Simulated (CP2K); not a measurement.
Worked example: self-consistent single point of LaCuSeO (P1, 8 atoms in the cell) in CP2K.

Computed with PBEsol, GPW, DZVP-MOLOPT-SR-GTH basis, GTH-PBE potentials (GTH_POTENTIALS) (CP2K).

The change in words: atoms moved at random. Reference geometry:
```yaml
crystal:
  lattice:
    - [4.06951, 0.00000, 0.00000]
    - [0.00000, 4.06951, 0.00000]
    - [0.00000, 0.00000, 8.82454]
  atoms:
    - { symbol: La, position: [0.00000, 0.50000, 0.85998] }
    - { symbol: La, position: [0.50000, 0.00000, 0.14002] }
    - { symbol: Cu, position: [0.50000, 0.50000, 0.50000] }
    - { symbol: Cu, position: [0.00000, 0.00000, 0.50000] }
    - { symbol: Se, position: [0.00000, 0.50000, 0.33079] }
    - { symbol: Se, position: [0.50000, 0.00000, 0.66921] }
    - { symbol: O, position: [0.50000, 0.50000, 0.00000] }
    - { symbol: O, position: [0.00000, 0.00000, 0.00000] }
```

Reference input (self-consistent single point, DFT PBEsol, GPW, DZVP-MOLOPT-SR-GTH basis, GTH-PBE potentials (GTH_POTENTIALS)): CUTOFF = 600 Ry; REL_CUTOFF = 50 Ry; KPOINTS/SCHEME = MONKHORST-PACK 5 5 3; XC_FUNCTIONAL = PBE:PBESOL; La/BASIS_SET = DZVP-MOLOPT-SR-GTH; La/POTENTIAL = GTH-PBE-q11; Cu/BASIS_SET = DZVP-MOLOPT-SR-GTH; Cu/POTENTIAL = GTH-PBE-q11; Se/BASIS_SET = DZVP-MOLOPT-SR-GTH; Se/POTENTIAL = GTH-PBE-q6; O/BASIS_SET = DZVP-MOLOPT-SR-GTH; O/POTENTIAL = GTH-PBE-q6. This run's input differs from it in these lines:

```diff
@@ -69,10 +69,10 @@
     &COORD
-      La       0.00000000     2.03475500     7.58892791
-      La       2.03475500     0.00000000     1.23561209
-      Cu       2.03475500     2.03475500     4.41227000
-      Cu       0.00000000     0.00000000     4.41227000
-      Se       0.00000000     2.03475500     2.91906959
-      Se       2.03475500     0.00000000     5.90547041
-      O        2.03475500     2.03475500     0.00000000
-      O        0.00000000     0.00000000     0.00000000
+      La      -0.00357710     1.99450348     7.60189116
+      La       2.06205327     0.03131081     1.24176280
+      Cu       2.06526819     2.00909267     4.46126385
+      Cu       0.01764540    -0.03153463     4.44461194
+      Se      -0.02747733     2.03806351     2.92805297
+      Se       1.97981255    -0.01106500     5.85751786
+      O        2.05189985     2.07638609    -0.05045872
+      O       -0.00660075     0.03226308    -0.01102185
     &END COORD
```

The program printed (abridged):

```
 SCF WAVEFUNCTION OPTIMIZATION

  Step     Update method      Time    Convergence         Total energy    Change
     1 NoMix/Diag. 0.20E+00      -     1.14804705      -211.1403013420 -2.11E+02
     2 Broy./Diag. 0.20E+00      -     0.43571924      -211.6821449089 -5.42E-01
     3 Broy./Diag. 0.20E+00      -     0.08894646      -207.7858269855  3.90E+00
     4 Broy./Diag. 0.20E+00      -     0.18077320      -209.3425865596 -1.56E+00
     5 Broy./Diag. 0.20E+00      -     0.02664073      -210.5862270574 -1.24E+00
     6 Broy./Diag. 0.20E+00      -     0.05098676      -210.0340094794  5.52E-01
   [... 13 lines left out ...]
    20 Broy./Diag. 0.20E+00      -     0.00000383      -210.4802961362  1.01E-04
    21 Broy./Diag. 0.20E+00      -     0.00000260      -210.4802674428  2.87E-05
    22 Broy./Diag. 0.20E+00      -     0.00000169      -210.4802465611  2.09E-05
    23 Broy./Diag. 0.20E+00      -     0.00000026      -210.4802380614  8.50E-06
  *** SCF run converged in    23 steps ***

  Overlap energy of the core charge distribution:               0.00000001932825
  Self energy of the core charge distribution:               -379.28486394358328
  Core Hamiltonian energy:                                    101.59815917138700
  Hartree energy:                                             102.37614822812677
  Exchange-correlation energy:                                -35.16968153670810

  Total energy:                                              -210.48023806144937

                     Mulliken Population Analysis

 #  Atom  Element  Kind  Atomic population                           Net charge
       1     La       1         10.074788                              0.925212
       2     La       1         10.062582                              0.937418
   [... lines left out ...]

 STRESS| Analytical stress tensor [bar]
 STRESS|                        x                   y                   z
 STRESS|      x       -1.13358324392E+04   2.85076383285E+02  -1.32623857053E+03
 STRESS|      y        2.85076383285E+02  -1.41886342697E+04  -6.02422421986E+03
 STRESS|      z       -1.32623857053E+03  -6.02422421986E+03  -1.33924010609E+04
 STRESS| 1/3 Trace                                            -1.29722892566E+04
```

The run converged in 23 iterations. Against the reference run the free energy goes up by 7.8 meV/atom, the pressure goes from -1.99 to -1.30 GPa, the largest force goes from 0.049 to 0.672 eV/Å and the gap on the mesh goes from 1.389 to 1.399 eV.

The starting cell comes from a database of computed structures (which also holds hypothetical and non-ambient phases and stackings), without a prior relaxation at this level. For this run, on top of that: atoms moved at random. Values carry the incompleteness of an atom-centred basis. The potentials were made for another functional than the one used.

Cost on one core of a shared machine: roughly 60 s.
